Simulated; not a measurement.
## rutile GeO2: the defect F interstitial

Computed with PBE, PAW (plane waves to 420 eV). The supercell holds 72 host sites (2×2×3 repeats of the unit cell), with a 2×2×2 shifted k-point sampling for the final energies. Site at the start: void with 4O nearest, no. 2. Energies of charged states are corrected for periodic images (point charge plus alignment at distant sites). Dielectric constants: PBE linear response of the host. These values are not converged in cell size to better than tenths of an eV.  Spin–orbit coupling is left out. Each state is the lowest found from its start.

The name describes the start; the neighbours show where the added atom ended.

| charge | moment (μB) | largest move off a lattice site (Å) | neighbours of the added atom at the end (Å) | image correction with alignment (eV) |
|---|---|---|---|---|
| +1† | not spin-polarised | 0.64 | O 1.61, Ge 1.91, O 2.03 | 0.25 |
| 0 | 1.0 | 0.79 | Ge 1.85, O 1.91, O 2.12 | 0.00 |
| −1 | not spin-polarised | 0.58 | Ge 1.93, O 2.14, O 2.15, O 2.21, Ge 2.27, O 2.28 | -0.02 |

† Not settled in this cell, so no level is given: charge +1: level within 0.1 eV of a band edge or past it.

No other site or start that was run ended lower by more than 0.1 eV.

Transition levels above the valence-band maximum: ε(0/−1) = 0.75 eV. On the lower envelope of the bound states, inside the gap: (0/−1) at 0.75 eV. The host's PBE gap is only 1.23 eV, far below the measured one, so the level's place within the real gap can't be read from this.

Flagged in the runs: a host whose relaxation on this sampling wasn't shown to rest, a strain field that reaches the edge of the cell.
